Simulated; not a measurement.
Step 3 of the relaxation of Cl interstitial in bcc Nb, charge 0: positions (Å) and forces (eV/Å). Level of theory: PBE, PAW (plane waves to 420 eV). 4×4×4 shifted k-points, no spin polarisation. The relaxation began from host sites. No random moves were made, so the site's symmetry is held. Other starts of this defect can end lower.

```
55
Lattice="9.9327 0.0000 0.0000 0.0000 9.9327 0.0000 0.0000 0.0000 9.9327" Properties=species:S:1:pos:R:3:forces:R:3 pbc="T T T"
Nb    -0.0519    -0.0367    -0.0341    0.1484    0.0267   -0.0005
Nb     1.2919     1.7252     1.6554   -1.4216    0.5506    0.0000
Nb    -0.0519    -0.0367     3.3450    0.1484    0.0267    0.0005
Nb     1.6213     1.6921     5.0183   -0.0005   -0.0267   -0.1484
Nb    -0.0253     0.0093     6.6218    0.1355   -0.0310    0.0000
Nb     1.6213     1.6921     8.2253   -0.0005   -0.0267    0.1484
Nb    -0.0764     3.3873    -0.0750    0.2491   -0.1794    0.2172
Nb     1.6328     4.9604     1.6554    0.2684    0.0653    0.0000
Nb    -0.0764     3.3873     3.3859    0.2491   -0.1794   -0.2172
Nb     1.6778     4.9760     4.9645    0.0441   -0.0889   -0.0588
Nb    -0.0093     3.3213     6.6218    0.1500   -0.1933    0.0000
Nb     1.6778     4.9760     8.2790    0.0441   -0.0889    0.0588
Nb     0.0018     6.6122     0.0224    0.0588    0.0889    0.0441
Nb     1.6364     8.2634     1.6554    0.1007    0.0201    0.0000
Nb     0.0018     6.6122     3.2885    0.0588    0.0889   -0.0441
Nb     1.5805     8.2008     5.0428    0.2172    0.1794   -0.2491
Nb     0.0155     6.6241     6.6218   -0.1429   -0.1187    0.0000
Nb     1.5805     8.2008     8.2008    0.2172    0.1794    0.2491
Nb     3.3109    -0.0698    -0.3635    0.0000   -0.5506   -1.4216
Nb     5.3299     1.7252     1.6554    1.4216    0.5506    0.0000
Nb     3.3109    -0.0698     3.6744    0.0000   -0.5506    1.4216
Nb     5.0004     1.6921     5.0183    0.0005   -0.0267   -0.1484
Nb     3.3109    -0.0062     6.6218    0.0000   -0.0129    0.0000
Nb     5.0004     1.6921     8.2253    0.0005   -0.0267    0.1484
Nb     3.3109     3.3248    -0.0191    0.0000   -0.0201    0.1007
Nb     4.9890     4.9604     1.6554   -0.2684    0.0653    0.0000
Nb     3.3109     3.3248     3.3300    0.0000   -0.0201   -0.1007
Nb     4.9440     4.9760     4.9645   -0.0441   -0.0889   -0.0588
Nb     3.3109     3.3119     6.6218    0.0000    0.0187    0.0000
Nb     4.9440     4.9760     8.2790   -0.0441   -0.0889    0.0588
Nb     3.3109     6.6277    -0.0226    0.0000   -0.0653    0.2684
Nb     4.9854     8.2634     1.6554   -0.1007    0.0201    0.0000
Nb     3.3109     6.6277     3.3335    0.0000   -0.0653   -0.2684
Nb     5.0413     8.2008     5.0428   -0.2172    0.1794   -0.2491
Nb     3.3109     6.5973     6.6218    0.0000    0.0089    0.0000
Nb     5.0413     8.2008     8.2008   -0.2172    0.1794    0.2491
Nb     6.6737    -0.0367    -0.0341   -0.1484    0.0267   -0.0005
Nb     8.2772     1.6617     1.6554    0.0000    0.0129    0.0000
Nb     6.6737    -0.0367     3.3450   -0.1484    0.0267    0.0005
Nb     8.2772     1.6462     4.9917    0.0000    0.0310   -0.1355
Nb     6.6471     0.0093     6.6218   -0.1355   -0.0310    0.0000
Nb     8.2772     1.6462     8.2519    0.0000    0.0310    0.1355
Nb     6.6982     3.3873    -0.0750   -0.2491   -0.1794    0.2172
Nb     8.2772     4.9908     1.6554    0.0000   -0.0089    0.0000
Nb     6.6982     3.3873     3.3859   -0.2491   -0.1794   -0.2172
Nb     8.2772     4.9640     4.9509    0.0000    0.1187    0.1429
Nb     6.6311     3.3213     6.6218   -0.1500   -0.1933    0.0000
Nb     8.2772     4.9640     8.2927    0.0000    0.1187   -0.1429
Nb     6.6200     6.6122     0.0224   -0.0588    0.0889    0.0441
Nb     8.2772     8.2762     1.6554    0.0000   -0.0187    0.0000
Nb     6.6200     6.6122     3.2885   -0.0588    0.0889   -0.0441
Nb     8.2772     8.2669     4.9756    0.0000    0.1933   -0.1500
Nb     6.6063     6.6241     6.6218    0.1429   -0.1187    0.0000
Nb     8.2772     8.2669     8.2680    0.0000    0.1933    0.1500
Cl     3.3109     0.8277     1.6554    0.0000    0.0000    0.0000
```

The cell's energy here lies 0.33 eV above the relaxed end, reached after 7 steps.
